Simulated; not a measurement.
## Migration barriers: interstitial C in silicon with all lengths changed by -1 %, neutral cell

Defect migration in silicon with all lengths changed by -1 %: interstitial C, neutral cell. Computed with PBE, PAW (plane waves to 420 eV).

64-site cell at the strained lattice (strain from the relaxed PBE one, atoms relaxed), a 2×2×2 k-point mesh shifted by half a step, smearing 0.01 eV, spin-restricted, no finite-size correction. No zero-point or tunnelling terms. The charge state is imposed; whether it is stable for some Fermi level was not computed. Sites that were not tried may lie lower.

Barriers: single points on a 3×3×3 k-point mesh shifted by half a step at the bands' geometries.

```csv
Route,Start site over the lowest site run (eV),Hop (Å),Forward barrier (eV),Backward barrier (eV),Neighbours at the start,Neighbours at the saddle,Saddle order,"Forward, on the band's own sampling (eV)"
"a concerted move, in which C travels most",0.00,1.41,0.38,0.38,"Si at 1.74, 2 Si at 1.81 Å","2 Si at 1.87, Si at 2.00, Si at 2.05 Å",not checked,0.36
```

Paths come from CI-NEB runs.   A further band (the atom that moves is a host Si, not the extra one, 2.08 Å) gave 0.33 eV forward on its own sampling, 0.42 eV above the lowest site run, but a shoulder points to a second hump between its images, so it is not taken as a result. 1 more band(s) gave no usable saddle point.
